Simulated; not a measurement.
An input for (AlN)1/(TiN)7 rock salt (110) superlattice on MgO (AlN held in this type, which need not be the stable form):

Input:
```yaml
crystal:
  lattice:
    - [3.007760895, 0.0, 0.0]
    - [0.0, 4.253608441, 0.0]
    - [0.0, 0.0, 11.922764224]
  atoms:
    - { symbol: Al, position: [0.0, 0.0, 0.0] }
    - { symbol: N, position: [0.0, 0.5, 0.0] }
    - { symbol: Ti, position: [0.5, 0.5, 0.1215943] }
    - { symbol: N, position: [0.5, 0.0, 0.1215943] }
    - { symbol: Ti, position: [0.0, 0.0, 0.2477296] }
    - { symbol: N, position: [0.0, 0.5, 0.2477296] }
    - { symbol: Ti, position: [0.5, 0.5, 0.3738648] }
    - { symbol: N, position: [0.5, 0.0, 0.3738648] }
    - { symbol: Ti, position: [0.0, 0.0, 0.5] }
    - { symbol: N, position: [0.0, 0.5, 0.5] }
    - { symbol: Ti, position: [0.5, 0.5, 0.6261352] }
    - { symbol: N, position: [0.5, 0.0, 0.6261352] }
    - { symbol: Ti, position: [0.0, 0.0, 0.7522704] }
    - { symbol: N, position: [0.0, 0.5, 0.7522704] }
    - { symbol: Ti, position: [0.5, 0.5, 0.8784057] }
    - { symbol: N, position: [0.5, 0.0, 0.8784057] }
basis:
  ecutwfc: 420
  ecutrho_ratio: 4
  xc_grid: 2
kpoints:
  mp_grid: { grid: [12, 9, 3] }
hamiltonian:
  xc: pbe
  dispersion: none
  pseudopotentials: { kind: paw }
scf:
  n_extra_bands: 23
  occupations: { method: fermi_dirac, width: 0.05 }
output:
  forces: true
  stress: true
relax:
  f_tol: 0.02
  max_steps: 60
  cell: { fix: [a, b, angles], stress_tol: 0.08 }
```

Computed with PBE (plane waves to 420 eV, PAW). Spin–orbit coupling is left out; the runs are not spin-polarised. Its k-point mesh 12×9×3, Fermi–Dirac width 0.05 eV.

**Question.** Write the closing report of this run, without the band table and long remarks, to eight decimals at most.

**Answer.** 
```
SCF converged after 6 iterations
Free energy (F): -21133.130687 eV
Harris-Foulkes:  -21133.130687 eV  (|F-HF|=1.82e-11)
Internal energy: -21133.078351 eV  (E = F + TS)
E sigma→0 (E₀):  -21133.104519 eV
Entropy (-TS):   -0.052337 eV (-3.271 meV/atom)
Fermi energy:    16.354433 eV
--- Per-component energies (eV) ---
  E_band       = -666.116367
  E_kinetic    = 3001.752972
  E_local      = -6756.749860  (includes V_loc(G=0)·N_el)
  E_nonlocal   = 412.471542
  E_hartree    = 2768.147677
  E_xc         = -1219.869933
  E_vxc        = -1517.506053  (∫ρ·V_xc dr)
  E_paw        = -8812.077996  (= ΣΔE_a)
  E_vpaw       = -1342.382089  (= ΣTr[D̂ρ^β])
  E_aug_tail   = 0.001576  (compensation charges beyond the density's cutoff)
  E_ewald      = -10526.754328
  E_smearing   = -0.052337  (= −TS)
  E_closure    = 0.000000  (closes the sum)
  Σ components = -21133.130687   (vs F -21133.130687, Δ=0.00e0)
--- Forces (eV/Å), atoms counted from 1 ---
  atom   1  Al     0.00000000     0.00000000     0.00000000
  atom   2  N      0.00000000     0.00000000     0.00000000
  atom   3  Ti     0.00000000     0.00000000     0.00010238
  atom   4  N      0.00000000     0.00000000     0.00229242
  atom   5  Ti     0.00000000     0.00000000    -0.00405410
  atom   6  N     0.00000000     0.00000000     0.00139368
  atom   7  Ti    0.00000000    0.00000000    -0.00240560
  atom   8  N      0.00000000     0.00000000     0.00200501
  atom   9  Ti    0.00000000    0.00000000     0.00000000
  atom  10  N      0.00000000     0.00000000     0.00000000
  atom  11  Ti     0.00000000     0.00000000     0.00240560
  atom  12  N     0.00000000    0.00000000    -0.00200501
  atom  13  Ti    0.00000000    0.00000000     0.00405410
  atom  14  N      0.00000000    0.00000000    -0.00139368
  atom  15  Ti    0.00000000    0.00000000    -0.00010238
  atom  16  N     0.00000000    0.00000000    -0.00229242
  max |Σ_I F_I| component: 4.34e-19 eV/Å
--- Stress (GPa, compression-positive) ---
       -3.212680       0.000000      0.000000
        0.000000      -3.171065      0.000000
       0.000000      0.000000       0.025186
  P = ⅓ Tr σ = -2.1195 GPa (-21.195 kbar)
--- Relaxed structure (5 steps of the walk, 5 accepted, 1 SCFs on fresh bases) ---
  F+E_penalty+E_count = -21133.13068741 eV   max|allowed force component| = 4.054e-3 eV/Å   (the final SCF, on the basis selected at the relaxed cell)
  cell:  # Å, volume = 152.7400 Å³
    - [3.00776090, 0.0, 0.0]
    - [0.0, 4.25360844, 0.0]
    - [0.0, 0.0, 11.93855726]
  atoms:
    - { symbol: Al, position: [0.0, 0.0, 0.0] }
    - { symbol: N, position: [0.0, 0.5, 0.0] }
    - { symbol: Ti, position: [0.50000000, 0.5, 0.12746323] }
    - { symbol: N, position: [0.50000000, 0.0, 0.11642746] }
    - { symbol: Ti, position: [0.0, 0.0, 0.25176307] }
    - { symbol: N, position: [0.0, 0.5, 0.24919316] }
    - { symbol: Ti, position: [0.50000000, 0.5, 0.37150794] }
    - { symbol: N, position: [0.50000000, 0.0, 0.37490673] }
    - { symbol: Ti, position: [0.0, 0.0, 0.5] }
    - { symbol: N, position: [0.0, 0.5, 0.5] }
    - { symbol: Ti, position: [0.50000000, 0.5, 0.62849206] }
    - { symbol: N, position: [0.50000000, 0.0, 0.62509327] }
    - { symbol: Ti, position: [0.0, 0.0, 0.74823693] }
    - { symbol: N, position: [0.0, 0.5, 0.75080684] }
    - { symbol: Ti, position: [0.50000000, 0.5, 0.87253677] }
    - { symbol: N, position: [0.50000000, 0.0, 0.88357254] }
```

Cost: around 3 core-minutes (rough).
